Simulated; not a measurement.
## Sn: response to strain

The parent structure is Sn in the diamond structure (space group Fd-3m, No. 227; a = 6.656 Å; relaxed with 0.1 eV smearing). Axes: x, y, z lie along the cube axes.

Strains are applied to the cell and any free atomic positions relax; under biaxial strain the out-of-plane vector relaxes too.

Calculations: DFT with PBE, PAW potentials and a 420 eV plane-wave cutoff, no spin-orbit coupling, earlier PAW set.

Candidates:
(a) biaxial strain −1.84 %, plane normal [001], relaxed out of plane
(b) biaxial strain −4.41 %, plane normal [110], relaxed out of plane
(c) biaxial strain −2.05 %, plane normal [110], relaxed out of plane
(d) isotropic strain −5.14 %
(e) biaxial strain −2.60 %, plane normal [001], relaxed out of plane

Notes on the quantities. energy relative to the base: free energy F.

Q: Order them by energy relative to the base, highest first.

A: (d) isotropic strain −5.14 % (+120 meV/atom), (b) biaxial strain −4.41 %, plane normal [110], relaxed out of plane (+34 meV/atom), (e) biaxial strain −2.60 %, plane normal [001], relaxed out of plane (+9.3 meV/atom), (c) biaxial strain −2.05 %, plane normal [110], relaxed out of plane (+7.3 meV/atom), (a) biaxial strain −1.84 %, plane normal [001], relaxed out of plane (+4.6 meV/atom)

No phonon test of stability was made.
